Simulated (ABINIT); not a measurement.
A working ABINIT input for Hg (C2/m, 1 atom in the cell) (DFT, PBEsol, plane waves, norm-conserving pseudopotentials (PseudoDojo nc-sr-04 PBEsol standard)):

```
# Hg, PseudoDojo nc-sr-04 PBEsol standard
pp_dirpath "./"
pseudos "Hg.upf"
acell 3*1.0 Angstrom
rprim
         2.1640450000   -2.7225570000    0.0000000000
         2.1640450000    2.7225570000    0.0000000000
        -2.1546820000    0.0000000000    2.9462860000
natom 1
ntypat 1
znucl 80
typat 1
xcart
         0.0000000000    0.0000000000    0.0000000000
      Angstrom
ecut 33 Ha
occopt 6
tsmear 0.1 eV
nband 15
kptopt 1
ngkpt 7 7 7
nshiftk 1
shiftk 0 0 0
nstep 80
tolvrs 1.0e-11
prtwf 0
prtden 0
enunit 1
```

The run converged in 10 iterations: free energy E − TS -4531.92 eV; highest occupied level on the k-point mesh (on the code's own zero) 4.92 eV; pressure -2.44 GPa. The next level on the mesh lies 0.17 eV higher, which on this one mesh doesn't settle whether the cell has a band gap: ordinary mercury is a metal, but this cell is much less dense, and mercury loses its metallic character when expanded far enough. Each of these slips is then made, one at a time:

(1)
```diff
-typat 1
+typat
```

(2)
```diff
-pp_dirpath "./"
-pseudos "Hg.upf"
```

Predict the outcome of each change.


(1) A list of atom types shorter than the atom count. The program stopped before any SCF iteration.
```
An error occurred reading data for keyword ` TYPAT`,
looking for 1 elements.
There is a problem with the input string:
XCART 0.0000000000 0.0000000000 0.0000000000 ANGSTROM ECUT 33 HA OCCOPT 6 TSMEAR 0.1 EV NBAND 15 KPTOPT 1 NGKPT 7 7 7 NSHIFTK 1 SHIFTK 0 0 0 NSTEP 80 TOLVRS 1.0E-11 PRTWF 0 PRTDEN 0 ENUNIT 1
Maybe a disagreement between the declare [...]
```

(2) No pseudopotentials named. The program stopped before any SCF iteration, with the message: `pseudos` variable must be specified in input when the code is invoked with the `abinit t01.in` syntax.

The starting cell comes from a database of computed structures (which also holds hypothetical and non-ambient phases and stackings), without a prior relaxation at this level. Its lattice was rescaled by a random factor within 2.5 % of one. Spin-orbit coupling is off.

Left out of this page: 2 runs of the series unsound by tests on forces, stress, charge or solver warnings; 1 run of the series stopped by limits of time or memory; 2 runs of the series outside the window shown, repeating another row's setting, or not comparable.
